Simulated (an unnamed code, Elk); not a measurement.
An unnamed-code input for a self-consistent single point of CaGaSiH (P3m1, 4 atoms in the cell) (DFT, PBEsol, plane waves, PAW files made with PBE):

Unnamed-code input:
```yaml
# CaGaSiH
crystal:
  lattice:
    - [4.09110000, 0.00000000, 0.00000000]
    - [-2.04555000, 3.54299700, 0.00000000]
    - [0.00000000, 0.00000000, 4.76280000]
  atoms:
    - { symbol: Ca, position: [0.00000000, 0.00000000, 0.00000000] }
    - { symbol: Ga, position: [0.66666700, 0.33333300, 0.55680000] }
    - { symbol: Si, position: [0.33333300, 0.66666700, 0.43370000] }
    - { symbol: H, position: [0.66666700, 0.33333300, 0.92500000] }
kpoints:
  mp_grid: { grid: [6, 6, 5] }
hamiltonian:
  xc: pbesol
  pseudopotentials: { paw: { folder: ./paw }, kind: paw }
scf:
  occupations: { method: fermi_dirac, width: 0.02 eV }
output:
  forces: true
  eigenvalues: true
  stress: true
```

Q: Give the Elk input for the same structure, mesh, smearing and functional.

A: This is the input that was run; spellings and numerical settings could be chosen otherwise.

```
tasks
  0

xctype
  22

rgkmax
  7.0

stype
  3

swidth
  0.000734986

scale
  1.889726125

avec
    4.0911002717   -0.0000000630    0.0000000000
   -2.0455500812    3.5429967962    0.0000000000
    0.0000000000    0.0000000000    4.7628000000

sppath
  './'

atoms
  4   : nspecies
  'Ca.in'   : spfname
  1   : natoms; atposl, bfcmt below
  0.0000000000  0.0000000000  0.0000000000    0.0 0.0 0.0
  'Ga.in'   : spfname
  1   : natoms; atposl, bfcmt below
  0.6666666667  0.3333333333  0.5568000000    0.0 0.0 0.0
  'Si.in'   : spfname
  1   : natoms; atposl, bfcmt below
  0.3333333333  0.6666666667  0.4337000000    0.0 0.0 0.0
  'H.in'   : spfname
  1   : natoms; atposl, bfcmt below
  0.6666666667  0.3333333333  0.9250000000    0.0 0.0 0.0

ngridk
  6 6 5
```

Basis, cutoffs, solver keys and any potentials are the target program's own. This input uses DFT, PBEsol, all-electron FP-LAPW, Elk's shipped species files, default APW+lo basis.

The starting cell comes from a database of computed structures (which also holds hypothetical and non-ambient phases and stackings), without a prior relaxation at this level.
